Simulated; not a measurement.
Consider a (001) superlattice of 6 double layers of Ge and 6 of GaAs (both in the zinc blende type), in-plane lattice that of Ge; at each interface one plane holds the two anions half and half, in a 1x2 pattern; the cell holds As12Ge24Ga12.

The numbers are results of PBE (plane waves to 420 eV, PAW), not measurements. No spin–orbit coupling; PBE gaps are too small against experiment. Its k-point mesh 8×4×1, Fermi–Dirac width 0.01 eV.

Predict its period and gap.


* **period**: 34.49 Å
* **in-plane lattice vector**: 4.078 Å
* **strain of bulk GaAs held on this lattice, in plane and along the normal**: +0.37 %, then -0.35 % (part of this is an artefact: bulk Ge, relaxed on an 8×8×6 mesh, came out slightly tetragonal, wider in plane than along the normal, where true Ge is cubic)
* **PBE gap of the superlattice over the mesh and listed points off it**: none (the bands overlap slightly)
* **slope of the mean potential energy in Ge**: +0.5 MV/cm × e
* **slope of the mean potential energy in GaAs**: -0.9 MV/cm × e
